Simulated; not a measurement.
A 108-atom cell of Ir on the Al site in fcc Al, charge 0, off equilibrium (a step of a relaxation). All values below come from PBE, PAW (plane waves to 420 eV). 4×4×4 shifted k-points, no spin polarisation. The relaxation began from host sites. No random moves were made, so the site's symmetry is held.

```
108
Lattice="12.126 0.000 0.000 0.000 12.126 0.000 0.000 0.000 12.126" Properties=species:S:1:pos:R:3 pbc="T T T"
Ir     0.000     0.000     0.000
Al     0.000     2.021     2.021
Al     2.021     0.000     2.021
Al     2.021     2.021     0.000
Al     0.000     0.000     4.042
Al     0.000     2.021     6.063
Al     2.021     0.000     6.063
Al     2.021     2.021     4.042
Al     0.000     0.000     8.084
Al     0.000     2.021    10.105
Al     2.021     0.000    10.105
Al     2.021     2.021     8.084
Al     0.000     4.042     0.000
Al     0.000     6.063     2.021
Al     2.021     4.042     2.021
Al     2.021     6.063     0.000
Al     0.000     4.042     4.042
Al     0.000     6.063     6.063
Al     2.021     4.042     6.063
Al     2.021     6.063     4.042
Al     0.000     4.042     8.084
Al     0.000     6.063    10.105
Al     2.021     4.042    10.105
Al     2.021     6.063     8.084
Al     0.000     8.084     0.000
Al     0.000    10.105     2.021
Al     2.021     8.084     2.021
Al     2.021    10.105     0.000
Al     0.000     8.084     4.042
Al     0.000    10.105     6.063
Al     2.021     8.084     6.063
Al     2.021    10.105     4.042
Al     0.000     8.084     8.084
Al     0.000    10.105    10.105
Al     2.021     8.084    10.105
Al     2.021    10.105     8.084
Al     4.042     0.000     0.000
Al     4.042     2.021     2.021
Al     6.063     0.000     2.021
Al     6.063     2.021     0.000
Al     4.042     0.000     4.042
Al     4.042     2.021     6.063
Al     6.063     0.000     6.063
Al     6.063     2.021     4.042
Al     4.042     0.000     8.084
Al     4.042     2.021    10.105
Al     6.063     0.000    10.105
Al     6.063     2.021     8.084
Al     4.042     4.042     0.000
Al     4.042     6.063     2.021
Al     6.063     4.042     2.021
Al     6.063     6.063     0.000
Al     4.042     4.042     4.042
Al     4.042     6.063     6.063
Al     6.063     4.042     6.063
Al     6.063     6.063     4.042
Al     4.042     4.042     8.084
Al     4.042     6.063    10.105
Al     6.063     4.042    10.105
Al     6.063     6.063     8.084
Al     4.042     8.084     0.000
Al     4.042    10.105     2.021
Al     6.063     8.084     2.021
Al     6.063    10.105     0.000
Al     4.042     8.084     4.042
Al     4.042    10.105     6.063
Al     6.063     8.084     6.063
Al     6.063    10.105     4.042
Al     4.042     8.084     8.084
Al     4.042    10.105    10.105
Al     6.063     8.084    10.105
Al     6.063    10.105     8.084
Al     8.084     0.000     0.000
Al     8.084     2.021     2.021
Al    10.105     0.000     2.021
Al    10.105     2.021     0.000
Al     8.084     0.000     4.042
Al     8.084     2.021     6.063
Al    10.105     0.000     6.063
Al    10.105     2.021     4.042
Al     8.084     0.000     8.084
Al     8.084     2.021    10.105
Al    10.105     0.000    10.105
Al    10.105     2.021     8.084
Al     8.084     4.042     0.000
Al     8.084     6.063     2.021
Al    10.105     4.042     2.021
Al    10.105     6.063     0.000
Al     8.084     4.042     4.042
Al     8.084     6.063     6.063
Al    10.105     4.042     6.063
Al    10.105     6.063     4.042
Al     8.084     4.042     8.084
Al     8.084     6.063    10.105
Al    10.105     4.042    10.105
Al    10.105     6.063     8.084
Al     8.084     8.084     0.000
Al     8.084    10.105     2.021
Al    10.105     8.084     2.021
Al    10.105    10.105     0.000
Al     8.084     8.084     4.042
Al     8.084    10.105     6.063
Al    10.105     8.084     6.063
Al    10.105    10.105     4.042
Al     8.084     8.084     8.084
Al     8.084    10.105    10.105
Al    10.105     8.084    10.105
Al    10.105    10.105     8.084
```

Q: Which atoms (counted from 1) feel the largest forces, and how much energy is released by the end of this relaxation?

A: 
```
atom      Fx     Fy     Fz  size (eV/Å)
-----  -----  -----  -----  -----------
Al2     0.00  -0.33  -0.33         0.47
Al3    -0.33   0.00  -0.33         0.47
Al4    -0.33  -0.33   0.00         0.47
Al10    0.00  -0.33   0.33         0.47
Al11   -0.33   0.00   0.33         0.47
Al28   -0.33   0.33   0.00         0.47
Al26    0.00   0.33  -0.33         0.47
Al34    0.00   0.33   0.33         0.47
Al100   0.33   0.33   0.00         0.47
Al83    0.33   0.00   0.33         0.47
Al76    0.33  -0.33   0.00         0.47
Al75    0.33   0.00  -0.33         0.47
```
Relaxation lowers the energy by 0.26 eV.
